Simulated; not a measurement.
Results of r²SCAN (PAW) for TaO2F (P4₂/mmc, No. 131, 8 atoms in the cell; start mp-33997).

Settings: plane-wave cutoff 560 eV, 8×8×6 k mesh (along the axes of the cell as run), Fermi–Dirac smearing 0.01 eV, scalar-relativistic PAW data made under PBE.

Cell (an ordered model: in measured cubic TaO2F, O and F share the anion sites at random; lattice relaxed at this level, with all atoms held on their sites by symmetry, so off-centre shifts of Ta were not tried):

```yaml
crystal:
  lattice:
    - [3.94276, 0.00000, 0.00000]
    - [0.00000, 3.94276, 0.00000]
    - [0.00000, 0.00000, 7.70332]
  atoms:
    - { symbol: Ta, position: [0.00000, 0.00000, 0.00000] }
    - { symbol: Ta, position: [0.00000, 0.00000, 0.50000] }
    - { symbol: O, position: [0.00000, 0.00000, 0.25000] }
    - { symbol: O, position: [0.00000, 0.00000, 0.75000] }
    - { symbol: O, position: [0.50000, 0.00000, 0.00000] }
    - { symbol: O, position: [0.00000, 0.50000, 0.50000] }
    - { symbol: F, position: [0.00000, 0.50000, 0.00000] }
    - { symbol: F, position: [0.50000, 0.00000, 0.50000] }
```

Question: Give the computed band gap and smallest direct gap on the k points sampled.

Answer: 
- band gap = 2.57 eV
- smallest direct gap on the k points sampled = 3.01 eV

Spin–orbit coupling is not included.

Computed values are for the static lattice.

A start named mp-… is a Materials Project structure, which need not be a measured phase.
